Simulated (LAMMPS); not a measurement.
MD of NiAl (CsCl type) at zero pressure, 1024 atoms, as a liquid; each row is its own run.

Computed with classical MD, pair style meam, file MoCoNiVFeAlCr_2nn.meam (LAMMPS).

| T (K) | volume (Å³/atom) |
|---|---|
| 1330 | 13.759 |
| 1520 | 14.034 |
| 1710 | 14.306 |
| 2090 | 14.872 |
| 2380 | 15.356 |
| 2470 | 15.525 |
| 2660 | 15.856 |
| 3040 | 16.619 |

Task: Fit a straight line, y = a + b x, to these rows (x is the first column, y the second) and predict the run at x = 1900.

Result: Least squares gives a = 11.507 and b = 0.001644. At x = 1900 the fit predicts 14.630 Å³/atom. The run itself gave 14.599 ± 0.005 Å³/atom, so the fit is 0.21 % high.

Caution (rows 1330; 1520; 1710; 1900; and, only just, 2090): this liquid lies under the melting point of about 2110 K that MEAM MoCoNiVFeAlCr_2nn.meam gives, so it is undercooled.
